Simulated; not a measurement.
The parent structure is InAs in the zinc blende structure (space group F-43m, No. 216; a = 6.109 Å).

Level of theory: r2SCAN, PAW, cutoff 500 eV, without spin-orbit coupling.

Before the change:

The gap character is direct at Γ.

Now apply this change: full substitution In → Al, then cell and atoms are relaxed.

Problem. Predict the new electron mass.

Solution. The electron mass amounts to 0.82 mₑ along k, 0.24 mₑ across (at X).

Problem. What does the calculation give for the gap character after the change?

Solution. The gap character changes from direct at Γ to indirect, Γ → X.

Effective masses come from finite differences of ±0.01 Å⁻¹. Along k means along the line from Γ to the band edge. No phonon test of stability was made.
